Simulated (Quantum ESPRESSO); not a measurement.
# Worked example: self-consistent single point of InAs (Fm-3m, 2 atoms in the cell) in Quantum ESPRESSO

Level of theory: LDA (PZ), GBRV 1.5 ultrasoft (LDA) pseudopotentials (plane waves; Quantum ESPRESSO).

This input was run:

```fortran
&CONTROL
 calculation = 'scf'
 prefix = 'scf'
 outdir = './tmp/'
 pseudo_dir = './'
 tprnfor = .true.
 tstress = .true.
/
&SYSTEM
 ibrav = 0
 nat = 2
 ntyp = 2
 ecutwfc = 40
 ecutrho = 200
 occupations = 'smearing'
 smearing = 'gauss'
 degauss = 0.0073499
/
&ELECTRONS
 conv_thr = 1.0d-10
 mixing_beta = 0.7
/
ATOMIC_SPECIES
In   114.8180  in_lda_v1.4.uspp.F.UPF
As    74.9216  as_lda_v1.uspp.F.UPF
ATOMIC_POSITIONS {crystal}
In    0.5000000000    0.5000000000    0.5000000000
As    0.0000000000    0.0000000000    0.0000000000
K_POINTS {automatic}
10 10 10  0 0 0
CELL_PARAMETERS {angstrom}
   0.0000000000     2.8916920000     2.8916920000
   2.8916920000     0.0000000000     2.8916920000
   2.8916920000     2.8916920000     0.0000000000
```

The program printed (abridged):

```
     Message from routine setup:
     using ibrav=0 with symmetry is DISCOURAGED, use correct ibrav instead
     G-vector sticks info
     --------------------
     sticks:   dense  smooth     PW     G-vecs:    dense   smooth      PW
     Sum         823     661    199                15593    11191    1917

     bravais-lattice index     =            0
     lattice parameter (alat)  =       7.7280  a.u.
     unit-cell volume          =     326.3493 (a.u.)^3
     number of atoms/cell      =            2
     number of atomic types    =            2
     number of electrons       =        18.00
     number of Kohn-Sham states=           13
     kinetic-energy cutoff     =      40.0000  Ry
     charge density cutoff     =     200.0000  Ry
     scf convergence threshold =      1.0E-10
     mixing beta               =       0.7000
     number of iterations used =            8  plain     mixing
     Exchange-correlation= SLA  PZ   NOGX NOGC
                           (   1   1   0   0   0   0   0)

     crystal axes: (cart. coord. in units of alat)
               a(1) = (   0.000000   0.707107   0.707107 )
               a(2) = (   0.707107   0.000000   0.707107 )
               a(3) = (   0.707107   0.707107   0.000000 )

     reciprocal axes: (cart. coord. in units 2 pi/alat)
               b(1) = ( -0.707107  0.707107  0.707107 )
               b(2) = (  0.707107 -0.707107  0.707107 )
               b(3) = (  0.707107  0.707107 -0.707107 )

     ./in_lda_v1.4.uspp.F.UPF
     Pseudo is Ultrasoft + core correction, Zval = 13.0
     Using radial grid of  889 points,  6 beta functions with:
     Q(r) pseudized with  6 coefficients,  rinner =    1.400   1.400   1.400
                                                       1.400   1.400

     ./as_lda_v1.uspp.F.UPF
     Pseudo is Ultrasoft + core correction, Zval =  5.0
     Using radial grid of  875 points,  6 beta functions with:
     Q(r) pseudized with  8 coefficients,  rinner =    1.300   1.300   1.300
                                                       1.300   1.300

     atomic species   valence    mass     pseudopotential
     In               13.00   114.81800     In( 1.00)
     As                5.00    74.92160     As( 1.00)

     48 Sym. Ops., with inversion, found

   Cartesian axes

     site n.     atom                  positions (alat units)
         1        In     tau(   1) = (   0.7071068   0.7071068   0.7071068  )
         2        As     tau(   2) = (   0.0000000   0.0000000   0.0000000  )

     number of k points=    47  Gaussian smearing, width (Ry)=  0.0073
                       cart. coord. in units 2pi/alat
        k(    1) = (   0.0000000   0.0000000   0.0000000), wk =   0.0020000
        k(    2) = (   0.0707107   0.0707107  -0.0707107), wk =   0.0160000
        k(    3) = (   0.1414214   0.1414214  -0.1414214), wk =   0.0160000
   [... 44 lines left out ...]

     Dense  grid:    15593 G-vectors     FFT dimensions: (  36,  36,  36)

     Smooth grid:    11191 G-vectors     FFT dimensions: (  32,  32,  32)

     Initial potential from superposition of free atoms

     starting charge      16.4998, renormalised to      18.0000

     Self-consistent Calculation

     iteration #  1     ecut=    40.00 Ry     beta= 0.70
     Davidson diagonalization with overlap
     ethr =  1.00E-02,  avg # of iterations =  4.6

     total energy              =    -171.64758656 Ry
     estimated scf accuracy    <       2.50237308 Ry

     iteration #  2     ecut=    40.00 Ry     beta= 0.70
     Davidson diagonalization with overlap
     ethr =  1.00E-02,  avg # of iterations =  2.0

     total energy              =    -172.60782638 Ry
     estimated scf accuracy    <       1.56779707 Ry

     iteration #  3     ecut=    40.00 Ry     beta= 0.70
     Davidson diagonalization with overlap
     ethr =  8.71E-03,  avg # of iterations =  2.0

     total energy              =    -172.92017853 Ry
     estimated scf accuracy    <       0.01574992 Ry

   [... 5 blocks of this kind left out ...]

     iteration #  9     ecut=    40.00 Ry     beta= 0.70
     Davidson diagonalization with overlap
     ethr =  7.31E-11,  avg # of iterations =  3.3

     total energy              =    -172.92313483 Ry
     estimated scf accuracy    <          5.0E-10 Ry

     iteration # 10     ecut=    40.00 Ry     beta= 0.70
     Davidson diagonalization with overlap
     ethr =  2.79E-12,  avg # of iterations =  5.0

     End of self-consistent calculation

          k = 0.0000 0.0000 0.0000 (  1411 PWs)   bands (ev):

    -6.3306  -6.3306  -6.3076  -6.3076  -6.3076  -4.1825   6.8812   7.6620
     7.6620   7.6620  15.1527  15.1527  15.1527

          k = 0.0707 0.0707-0.0707 (  1405 PWs)   bands (ev):

    -6.3341  -6.3341  -6.3078  -6.3033  -6.3033  -4.0771   5.7290   7.6818
     7.6818   8.6526  14.0280  14.3092  14.3092

   [... 45 blocks of this kind left out ...]

     the Fermi energy is     7.8614 ev

!    total energy              =    -172.92313483 Ry
     estimated scf accuracy    <          8.1E-13 Ry
     smearing contrib. (-TS)   =      -0.00023748 Ry
     internal energy E=F+TS    =    -172.92289735 Ry

     The total energy is F=E-TS. E is the sum of the following terms:
     one-electron contribution =     -46.50090338 Ry
     hartree contribution      =      36.17554253 Ry
     xc contribution           =     -68.24970950 Ry
     ewald contribution        =     -94.34782701 Ry

     convergence has been achieved in  10 iterations

     Forces acting on atoms (cartesian axes, Ry/au):

     atom    1 type  1   force =     0.00000000    0.00000000    0.00000000
     atom    2 type  2   force =     0.00000000   -0.00000000    0.00000000

     Total force =     0.000000     Total SCF correction =     0.000000

          total   stress  (Ry/bohr**3)                   (kbar)     P=      -65.23
  -0.00044344   0.00000000  -0.00000000          -65.23        0.00       -0.00
   0.00000000  -0.00044344  -0.00000000            0.00      -65.23       -0.00
  -0.00000000  -0.00000000  -0.00044344           -0.00       -0.00      -65.23

   JOB DONE.
```

The run converged in 10 iterations.

This is InAs in the rocksalt structure, a high-pressure phase, not the zinc-blende semiconductor that is stable at ambient pressure. The starting cell comes from a database of computed structures, without a prior relaxation at this level. Its lattice was rescaled by up to half a per cent. With a pressure of about -7 GPa the cell is away from its equilibrium volume at this level. The run gives no clean gap (levels at the Fermi energy touch, overlap or are partly filled at this smearing), which alone does not show that the compound is a metal.
